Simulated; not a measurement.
Starting structure for a constructed model of the (110) surface of bcc Fe, ferromagnetic, a layer of Au in place of the second plane (bottom of the slab: a bare face, its two planes held).

```yaml
crystal:
  lattice:
    - [2.45146, 0.00000, 0.00000]
    - [-0.81715, 2.31126, 0.00000]
    - [0.00000, 0.00000, 26.50000]
  atoms:
    - { symbol: Fe, position: [0.50000, 0.50000, 0.31026] }
    - { symbol: Fe, position: [0.00000, 0.00000, 0.38580] }
    - { symbol: Fe, position: [0.50000, 0.50000, 0.46133] }
    - { symbol: Fe, position: [0.00000, 0.00000, 0.53686] }
    - { symbol: Au, position: [0.50000, 0.50000, 0.61330] }
    - { symbol: Fe, position: [0.00000, 0.00000, 0.68974] }
```

Calculation: PBE (plane waves to 420 eV, PAW).

Set-up: 6 atoms, 10.1 Å thick at the start (thin: gaps and levels are the slab's own); mesh 16x16x1; 0.1 eV smearing; dipole correction on; 2 atoms held, the rest relaxed; symmetry of the start imposed; spin-polarised, no spin-orbit, no U. Held atoms (counted from 1): 1, 2.

Question: Which atoms move most when this structure relaxes, how far, and what energy is gained?

Answer: the energy falls by 0.82 eV. The run ends with a moment of 12.5 μB a cell. It is one candidate, not shown to be the stable structure of the face. Moves over a fifth of the largest (Å, atoms counted from 1):

```csv
atom,Δx,Δy,Δz
Fe6,0.00,0.00,0.79
Au5,0.00,0.00,0.40
```

Path of the relaxation:

```csv
step,E − E_final (eV),largest force component (eV/Å)
1,0.822,2.737
2,0.276,1.204
3,0.094,0.471
4,0.023,0.218
5,0.000,0.018
6,0.000,0.018
7,0.000,0.001
```
